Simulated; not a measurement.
Reference: AlAs (P6_3mc), PBEsol, rigid bands (plane waves, PAW, scalar-relativistic); axes and stresses refer to this cell.

```
CELL_PARAMETERS angstrom
      4.00362     0.00000     0.00000
     -2.00181     3.46724     0.00000
      0.00000     0.00000     6.57996
ATOMIC_POSITIONS crystal
  Al 0.33333 0.66667 0.00074
  Al 0.66667 0.33333 0.50074
  As 0.33333 0.66667 0.37526
  As 0.66667 0.33333 0.87526
```

- electron mass along x = 0.36 mₑ
- hole mass along x = 0.74 mₑ
- Seebeck coefficient, n-type 1e19 cm⁻³ = -377 μV/K

**Question.** Change: spin-orbit coupling switched on. What happens to electron mass along x, hole mass along x, Seebeck coefficient, n-type 1e19 cm⁻³?

**Answer.** electron mass along x moves little, to 0.36 mₑ; hole mass along x decreases to 0.58 mₑ; Seebeck coefficient, n-type 1e19 cm⁻³ moves little, to -377 μV/K.

Masses are for dilute carriers at 300 K, harmonic means over directions unless an axis is named. Seebeck coefficients are for the stated density at 300 K, with one relaxation time for all states and whether or not that doping can be reached. Spin-orbit coupling is left out unless a row names it; without it hole values are far off for these elements. 

AlAs (P6_3mc) is not the form stable at room temperature and pressure; it is a metastable, high-pressure, high- or low-temperature or hypothetical form.
